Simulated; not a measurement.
```yaml
crystal:
  lattice:
    - [5.57390, 0.00000, 0.00000]
    - [0.00000, 5.24372, 0.00000]
    - [0.00000, 0.00000, 13.30443]
  atoms:
    - { symbol: Mg, position: [0.00097, 0.00160, 0.99915] }
    - { symbol: O, position: [0.00185, 0.38132, 0.00153] }
    - { symbol: Mg, position: [0.66570, 0.50160, 0.99915] }
    - { symbol: O, position: [0.66482, 0.88132, 0.00153] }
    - { symbol: Mg, position: [0.50097, 0.00160, 0.12542] }
    - { symbol: O, position: [0.50185, 0.38132, 0.12304] }
    - { symbol: Mg, position: [0.16570, 0.50160, 0.12542] }
    - { symbol: O, position: [0.16482, 0.88132, 0.12304] }
    - { symbol: Zn, position: [0.00275, 0.99688, 0.24905] }
    - { symbol: O, position: [0.00388, 0.37948, 0.24878] }
    - { symbol: Zn, position: [0.66392, 0.49688, 0.24905] }
    - { symbol: O, position: [0.66279, 0.87948, 0.24878] }
    - { symbol: Zn, position: [0.50379, 0.99521, 0.37464] }
    - { symbol: O, position: [0.50310, 0.37724, 0.37428] }
    - { symbol: Zn, position: [0.16288, 0.49521, 0.37464] }
    - { symbol: O, position: [0.16357, 0.87724, 0.37428] }
    - { symbol: Zn, position: [0.00272, 0.99554, 0.49953] }
    - { symbol: O, position: [0.00326, 0.37673, 0.49988] }
    - { symbol: Zn, position: [0.66394, 0.49554, 0.49953] }
    - { symbol: O, position: [0.66341, 0.87673, 0.49988] }
    - { symbol: Zn, position: [0.50272, 0.99554, 0.62504] }
    - { symbol: O, position: [0.50326, 0.37673, 0.62469] }
    - { symbol: Zn, position: [0.16394, 0.49554, 0.62504] }
    - { symbol: O, position: [0.16341, 0.87673, 0.62469] }
    - { symbol: Zn, position: [0.00379, 0.99521, 0.74993] }
    - { symbol: O, position: [0.00310, 0.37724, 0.75029] }
    - { symbol: Zn, position: [0.66288, 0.49521, 0.74993] }
    - { symbol: O, position: [0.66357, 0.87724, 0.75029] }
    - { symbol: Zn, position: [0.50275, 0.99688, 0.87552] }
    - { symbol: O, position: [0.50388, 0.37948, 0.87578] }
    - { symbol: Zn, position: [0.16392, 0.49688, 0.87552] }
    - { symbol: O, position: [0.16279, 0.87948, 0.87578] }
```

All values below come from PBE (plane waves to 420 eV, PAW). Scalar-relativistic, without spin–orbit coupling; PBE gaps are too small against experiment. Its k-point mesh 4×5×2, Fermi–Dirac width 0.01 eV.

**Question.** This cell holds two materials in layers. Name them, and give its gap.

**Answer.** A (11-20) superlattice of 2 layers of MgO and 6 of ZnO (both in the wurtzite type), in-plane lattice that of GaN; the cell holds Mg4O16Zn12 (MgO held in this type, which need not be the stable form).
- strain of bulk ZnO held on this lattice, in plane and along the normal = -1.87 and -0.95 %, then +1.58 %
- PBE gap of the superlattice over the mesh and listed points off it = 1.16 eV
